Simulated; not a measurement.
Worked example: self-consistent single point of SiSe2 (Ibam, 6 atoms in the cell) in the unnamed code.

Level of theory: PBE (plane waves, PAW; the unnamed code).

```xyz
6
Lattice="-3.4153 4.8327 3.0030 3.4153 -4.8327 3.0030 3.4153 4.8327 -3.0030" Properties=species:S:1:pos:R:3 pbc="T T T"
Si     0.0000     0.0000     4.5045
Si     0.0000     0.0000     1.5015
Se     1.2928    -1.2213     3.0030
Se     2.1225     6.0541     0.0000
Se     1.2928     1.2213     0.0000
Se     2.1225     3.6114     3.0030
```

Reference input (self-consistent single point, DFT, PBE0, plane waves, default PAW files made with PBE): basis.ecutwfc = 420 eV; kpoints.mp_grid.grid = 3 3 3; hamiltonian.xc = pbe0; hamiltonian.pseudopotentials = {kind: paw} (the program's default PAW files); scf.occupations.method = fermi_dirac; scf.occupations.width = 0.05 eV. This run's input differs from it in these lines:

Unnamed-code input:
```diff
@@ -17,3 +17,3 @@
 hamiltonian:
-  xc: pbe0
+  xc: pbe
   pseudopotentials: { kind: paw }
```

Output (repeated stretches shortened):

```
SCF iter   1: F=—  HF=-23150.632165 eV  |F-HF|=—  |Δ(HF+E_count)|=         —  Δρ=1.09e-3  dr2=1.83e-3  ethr=1.77e-3  ⟨swp⟩=7.0  Hψ=1480  notcnv=0  defer=2
all-band conjugate gradients solve this SCF's bands
preconditioner: auto → Resta (q_TF=auto, 2.304 Å⁻¹)
SCF iter   2: F=—  HF=-23150.633304 eV  |F-HF|=—  |Δ(HF+E_count)|=   1.14e-3  Δρ=5.63e-4  dr2=4.48e-4  ethr=2.54e-6  ⟨swp⟩=2.1  Hψ=512  notcnv=0  defer=5
SCF iter   3: F=—  HF=-23150.633950 eV  |F-HF|=—  |Δ(HF+E_count)|=   6.46e-4  Δρ=1.42e-4  dr2=5.15e-5  ethr=6.23e-7  ⟨swp⟩=2.0  Hψ=459  notcnv=0  defer=5
SCF iter   4: F=—  HF=-23150.633952 eV  |F-HF|=—  |Δ(HF+E_count)|=   2.13e-6  Δρ=5.31e-5  dr2=6.09e-6  ethr=7.15e-8  ⟨swp⟩=2.0  Hψ=423  notcnv=0  defer=5
SCF iter   5: F=—  HF=-23150.633960 eV  |F-HF|=—  |Δ(HF+E_count)|=   8.05e-6  Δρ=1.17e-5  dr2=4.64e-7  ethr=8.46e-9  ⟨swp⟩=2.0  Hψ=459  notcnv=0  defer=5
SCF iter   6: F=-23150.633961 eV  HF=-23150.633961 eV  |F-HF|=4.67e-9  |Δ(HF+E_count)|=   4.78e-7  Δρ=3.99e-6  dr2=4.46e-8  ethr=1.39e-10  ⟨swp⟩=9.8  Hψ=1601  notcnv=0
SCF 1 converged in 6 iterations: F = -23150.633961 eV  dr2 = 4.46e-8
Free energy (F): -23150.633961 eV
Internal energy: -23150.633961 eV  (E = F + TS)
E sigma→0 (E₀):  -23150.633961 eV
Fermi energy:    4.082376 eV
--- Forces (eV/Å), atoms counted from 1 ---
  atom   1  Si    -0.00000000    -0.00000000    -0.00000000
  atom   2  Si     0.00000000     0.00000000     0.00000000
  atom   3  Se    -0.30437912     0.30307090     0.00000000
  atom   4  Se     0.30437912    -0.30307090    -0.00000000
  atom   5  Se    -0.30437912    -0.30307090    -0.00000000
  atom   6  Se     0.30437912     0.30307090     0.00000000
--- Stress (GPa, compression-positive) ---
       -1.091768      -0.000000       0.000000
       -0.000000      -0.772655      -0.000000
        0.000000      -0.000000      -1.779466
  P = ⅓ Tr σ = -1.2146 GPa (-12.146 kbar)
  The stress holds the Pulay correction. Without it, at fixed plane waves, as pw.x and ABINIT print it: P = -1.2236 GPa
```

The run converged in 6 iterations. Against the reference run the pressure goes from -2.79 to -1.21 GPa, the largest force goes from 0.912 to 0.430 eV/Å and the gap on the mesh goes from 3.848 to 2.133 eV.

The starting cell comes from a database of computed structures (which also holds hypothetical and non-ambient phases and stackings), without a prior relaxation at this level. Its lattice was rescaled by a random factor within 2.5 % of one. The unnamed code's pressure includes its estimate of the finite-basis (Pulay) stress.
